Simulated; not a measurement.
Structures of equal composition on the (100) surface of silicon: 1 pair of surface atoms bonded, Ge on all surface atoms, no caps; 1 pair of surface atoms bonded, Ge on all atoms bonded under the surface atoms, no caps. The slabs share one bottom face, and each structure is named by its start. These are constructed structures in small cells; real faces may alloy, dewet or reconstruct in larger ones, and not all known structures of the face are among them. Slabs of 20 Si and Ge atoms a cell (ten layers), Fermi-Dirac smearing of 0.025 eV. Bottom of the slabs: built like the top, H on every dangling bond, free. Relaxed from the named starts with such symmetry as they have, on meshes of like density; energies extrapolated to zero smearing; spin only where a row says so; no spin-orbit coupling, no U.

Calculation: PBE (plane waves to 420 eV, PAW).

Problem. Rank these by energy per 1x1 cell (lowest first), as PBE gives it.

Solution. 1 pair of surface atoms bonded, Ge on all surface atoms, no caps (0.000 eV, a narrow gap of 0.11 eV by band count), 1 pair of surface atoms bonded, Ge on all atoms bonded under the surface atoms, no caps (0.256 eV)
